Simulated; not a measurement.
Response to strain in CsPbCl3

Take CsPbCl3 in the cubic perovskite structure (space group Pm-3m, No. 221; a = 5.736 Å) as the base. Axes: x, y, z lie along the cube axes.

Strains are applied to the cell and any free atomic positions relax; under biaxial strain the out-of-plane vector relaxes too.

Level of theory: DFT with PBE, PAW potentials and a 420 eV plane-wave cutoff, no spin-orbit coupling, earlier PAW set.

Notes on the quantities. pressure: mean of the normal stresses, compression positive; energy relative to the base: free energy F.

| case | volume per atom | pressure | energy relative to the base | gap character |
|---|---|---|---|---|
| base | 37.74 Å³ | 0.00 GPa | 0 meV/atom | direct at R |
| biaxial strain −0.98 %, plane normal [001], relaxed out of plane | 37.13 Å³ | 0.38 GPa | +1.3 meV/atom | direct at A |
| biaxial strain +4.30 %, plane normal [110], relaxed out of plane | 39.45 Å³ | -0.82 GPa | +13 meV/atom | direct at T |
| biaxial strain −1.09 %, plane normal [111], relaxed out of plane | 37.44 Å³ | 0.17 GPa | +0.7 meV/atom | direct at T |
| isotropic strain +0.93 % | 38.80 Å³ | -0.57 GPa | +1.9 meV/atom | direct at R |
| uniaxial strain ε_yy = −0.94 % | 37.38 Å³ | 0.22 GPa | +0.5 meV/atom | direct at A |
| tensor shear ε_xz = −1.32 % | 37.73 Å³ | 0.00 GPa | +0.4 meV/atom | direct at T |
| tensor shear ε_xz = +0.46 % | 37.74 Å³ | 0.00 GPa | +0.1 meV/atom | direct at T |

With Pb present, leaving out spin-orbit coupling can change the band edges. No phonon test of stability was made. Many cubic perovskites are stable only at high temperature; tilts and polar distortions were not tested. This is not the structure that CsPbCl3 has at room temperature and ambient pressure. Labels are those of the standard path for the cell's own space group.
